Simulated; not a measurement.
# MoS2: response to strain

Consider MoS₂ in the 3R-MoS2 type structure (space group R3m, No. 160; layered, stacked along the Cartesian z axis).

```
MoS2
1.0
    1.57655     0.91022     5.99710
   -1.57655     0.91022     5.99710
    0.00000    -1.82045     5.99710
Mo S
1 2
Direct
  0.00002   0.00002   0.00002
  0.75355   0.75355   0.75355
  0.57974   0.57974   0.57974
```

Cartesian axes are those of the cell as printed.

Strains are applied to the cell and any free atomic positions relax; under biaxial strain the out-of-plane vector relaxes too; under stress the whole cell relaxes.

Levels (PAW): PBE-D3(BJ) (420 eV, without spin-orbit coupling); r2SCAN+rVV10 (500 eV, spin-orbit coupling left out).

The base cell above is that of PBE-D3(BJ); each level relaxes its own structures.

Notes on the quantities. energy relative to the base: free energy F.

```json
[
 {"case": "biaxial strain −4.13 %, plane normal [001], relaxed out of plane", "energy relative to the base, PBE-D3(BJ)": "+56 meV/atom", "energy relative to the base, r2SCAN+rVV10": "+60 meV/atom"},
 {"case": "biaxial strain −3.33 %, plane normal [001], relaxed out of plane", "energy relative to the base, PBE-D3(BJ)": "+36 meV/atom", "energy relative to the base, r2SCAN+rVV10": "+38 meV/atom"},
 {"case": "biaxial strain −1.86 %, plane normal [001], relaxed out of plane", "energy relative to the base, PBE-D3(BJ)": "+11 meV/atom", "energy relative to the base, r2SCAN+rVV10": "+12 meV/atom"},
 {"case": "biaxial strain +4.24 %, plane normal [001], relaxed out of plane", "energy relative to the base, PBE-D3(BJ)": "+50 meV/atom", "energy relative to the base, r2SCAN+rVV10": "+54 meV/atom"},
 {"case": "isotropic strain −2.53 %", "energy relative to the base, PBE-D3(BJ)": "+26 meV/atom", "energy relative to the base, r2SCAN+rVV10": "+27 meV/atom"},
 {"case": "isotropic strain −1.37 %", "energy relative to the base, PBE-D3(BJ)": "+7.4 meV/atom", "energy relative to the base, r2SCAN+rVV10": "+7.6 meV/atom"},
 {"case": "isotropic strain −1.00 %", "energy relative to the base, PBE-D3(BJ)": "+3.9 meV/atom", "energy relative to the base, r2SCAN+rVV10": "+4.0 meV/atom"},
 {"case": "uniaxial strain ε_xx = −5.94 %", "energy relative to the base, PBE-D3(BJ)": "+52 meV/atom", "energy relative to the base, r2SCAN+rVV10": "+54 meV/atom"},
 {"case": "uniaxial strain ε_xx = +0.25 %", "energy relative to the base, PBE-D3(BJ)": "+0.1 meV/atom", "energy relative to the base, r2SCAN+rVV10": "+0.1 meV/atom"},
 {"case": "uniaxial strain ε_yy = +1.26 %", "energy relative to the base, PBE-D3(BJ)": "+1.9 meV/atom", "energy relative to the base, r2SCAN+rVV10": "+2.0 meV/atom"},
 {"case": "tensor shear ε_yz = +3.15 %", "energy relative to the base, PBE-D3(BJ)": "+6.0 meV/atom", "energy relative to the base, r2SCAN+rVV10": "+4.3 meV/atom"},
 {"case": "uniaxial stress, 5 GPa compression along z", "energy relative to the base, PBE-D3(BJ)": "+14 meV/atom", "energy relative to the base, r2SCAN+rVV10": "+16 meV/atom"}
]
```

The two levels differ by at most about 3.6 meV/atom. Near ties aside, they put the cases in the same order.

Beyond what the load breaks, stability against distortions was not tested.
